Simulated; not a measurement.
The slab is MgO(100), 3x3 primitive surface cells, 3 layers, lowest layer fixed; cell 8.9 x 8.9 Å; about 4 Å thick over the host's atoms, 18 atoms held. Computed with PBE-D3(BJ) (plane waves to 420 eV, PAW). k mesh 1 x 1 x 1. Some slab states were started with spin and the others were run without it. Results hold for this slab, coverage and mesh. Energies are static: no zero-point or thermal part. Each state was relaxed from one prepared geometry.

One O2 a cell is brought to MgO(100). Relaxed result near the molecule:

```
atom    x (Å)  y (Å)  z (Å)
-----  ------  -----  -----
Mg(6)   0.005  2.969  5.247
O(a0)  -0.009  2.844  7.933
O(a1)  -0.011  1.805  8.573
```

Question: What is the adsorption energy against the free O2 and the slab before, and how much of it is dispersion?

Answer: -0.15 eV (negative: bound); the D3 term gives -0.13 eV of it, the free O2 being spin-polarised. Its closest contacts to the rest of the cell: O(a0)...Mg(6) 2.69 Å, O(a0)...O(37) 3.33 Å, O(a0)...O(1) 3.34 Å.
